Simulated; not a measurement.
Cell of tetragonal BaTiO3 (0 0 1) on cubic KMgF3 (0 0 1) (film strained to the substrate, faces as cut; started ferromagnetic), with its geometry taken from a PBE run:

```xyz
32
Lattice="4.0535 0.0001 -0.0950 -0.0004 4.0539 0.0057 -1.3178 2.0687 26.9821" Properties=species:S:1:pos:R:3 pbc="T T T"
K      1.2413     1.4043     1.2480
Mg    -0.7387     3.4303     3.2259
F      1.2881     3.4308     3.1514
F     -0.7385     1.4039     3.1960
F     -0.7869     3.4327     1.1748
K      1.3381     1.4018     5.2535
Mg    -0.6407     3.4275     7.2899
F      1.3854     3.4276     7.2042
F     -0.6414     1.4009     7.2488
F     -0.6902     3.4291     5.2329
K      1.4369     1.4002     9.3062
Mg    -0.5403     3.4273    11.3480
F      1.4839     3.4279    11.2627
F     -0.5405     1.3986    11.3074
F     -0.5924     3.4263     9.2917
K      1.5667     1.4289    13.3655
F     -0.5101     3.4070    13.3673
Ba     1.7025     5.5207    17.3459
Ti    -0.3031     3.5614    15.5015
O     -0.3963     3.4203    17.4181
O     -0.4529     5.3805    15.4289
O      1.5143     3.4133    15.3801
Ba     1.8036     5.5218    21.3743
Ti    -0.2112     3.5552    19.4681
O     -0.2933     3.4241    21.4249
O     -0.3360     5.4093    19.4386
O      1.6426     3.4308    19.3895
Ba     1.9008     5.5206    25.3198
Ti    -0.1229     3.5427    23.5072
O     -0.1963     3.4224    25.4150
O     -0.2294     5.4247    23.4728
O      1.7575     3.4377    23.4235
```
Starting moments (μB, in the order of the record's atoms K Mg F F F K Mg F F F K Mg F F F K F Ba Ti O O O Ba Ti O O O Ba Ti O O O): 0.5 0.0 0.0 0.0 0.5 0.0 0.0 0.0 0.0 0.0 0.0 0.0 0.0 0.0 0.0 0.5 0.5 0.0 0.5 0.0 0.5 0.5 0.0 0.0 0.0 0.0 0.0 0.5 0.0 0.5 0.0 0.0.

All values below come from PBE (plane waves to 420 eV, PAW). No spin–orbit coupling. Its k-point mesh 6×6×1, Fermi–Dirac width 0.05 eV.

Q: Give the plane-averaged electrostatic potential energy of an electron along the normal (the smooth PAW potential), about its mean over the cell.

A: 
```
z (Å)   V (eV)
------  ------
0.000     5.48
0.281     5.16
0.421     4.57
0.702     1.07
0.842    -0.92
1.123    -3.30
1.403    -2.77
1.543    -1.43
1.824     2.25
1.964     3.52
2.245     4.58
2.526     3.35
2.666     0.73
2.947    -5.08
3.087    -6.78
3.368    -5.94
3.648    -0.36
3.789     2.70
4.069     5.06
4.210     5.28
4.490     4.50
4.771     0.87
4.911    -1.03
5.192    -3.06
5.472    -2.14
5.613    -0.63
5.893     3.18
6.034     4.36
6.314     5.14
6.595     3.64
6.735     0.92
7.016    -4.84
7.156    -6.44
7.437    -5.43
7.717     0.24
7.858     3.25
8.138     5.40
8.279     5.59
8.559     4.71
8.840     1.02
8.980    -0.85
9.261    -2.75
9.401    -2.60
9.682    -0.13
9.963     3.68
10.103    4.80
10.383    5.50
10.524    5.25
10.804    1.07
11.085   -4.63
11.225   -6.15
11.506   -4.93
11.646   -2.35
11.927    3.77
12.208    5.79
12.348    5.98
12.629    5.07
12.769    3.47
13.050   -0.41
13.330   -2.27
13.470   -2.10
13.751    0.41
14.032    4.31
14.172    5.45
14.453    6.00
14.593    5.45
14.874    1.34
15.154   -3.97
15.295   -5.65
15.575   -5.71
15.716   -4.22
15.996    0.31
16.277    2.84
16.417    2.78
16.698    0.81
16.838   -0.98
17.119   -4.42
17.399   -5.79
17.540   -5.31
17.820   -2.40
17.961   -0.37
18.241    2.92
18.522    4.07
18.662    3.51
18.943   -1.03
19.083   -3.58
19.364   -6.67
19.644   -5.51
19.785   -3.57
20.065    1.37
20.206    2.79
20.486    2.75
20.767    0.23
20.907   -1.74
21.188   -4.98
21.328   -5.79
21.609   -5.07
21.890   -1.84
22.030    0.20
22.310    3.08
22.591    3.86
22.731    3.03
23.012   -1.92
23.152   -4.40
23.433   -7.15
23.714   -5.59
23.854   -3.57
24.135    1.08
24.275    1.99
24.556    1.23
24.836   -1.74
24.976   -3.61
25.257   -6.17
25.397   -6.45
25.678   -4.69
25.959   -0.87
26.099    1.15
26.380    3.85
26.520    4.68
26.801    5.39
```
